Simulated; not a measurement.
NbN under a change: uniaxial strain ε_zz = −0.47 %

Consider NbN in the rock salt structure (space group Fm-3m, No. 225; a = 4.412 Å; relaxed with 0.1 eV smearing). Axes: x, y, z lie along the cube axes.

Now apply this change: uniaxial strain ε_zz = −0.47 %, all other strain components held at zero; the atoms relax in the strained cell.

The values are results of r2SCAN, no SOC, not measurements. k-mesh 23×23×23 (Γ-centred); smearing 0.1 eV (Fermi–Dirac).

The volume per atom drops by 0.05 Å³ to 10.68 Å³ and the space group goes from Fm-3m (No. 225) to I4/mmm (No. 139). The shortest interatomic distance decreases by 0.010 Å, from 2.206 Å to 2.196 Å and the energy increases by 0.5 meV/atom. The pressure goes from zero to 1.6 GPa and the band gap remains zero. The stress (xx, yy, zz, yz, xz, xy; compression positive) amounts to (0.7, 0.7, 3.3, 0.0, 0.0, 0.0) GPa.

Final structure:

```
CELL_PARAMETERS angstrom
      0.00000     2.20594     2.19557
      2.20594     0.00000     2.19557
      2.20594     2.20594     0.00000
ATOMIC_POSITIONS crystal
  N  0.00000 0.00000 0.00000
  Nb 0.50000 0.50000 0.50000
```

Each relaxation kept the symmetry of its starting cell; stability was not tested.
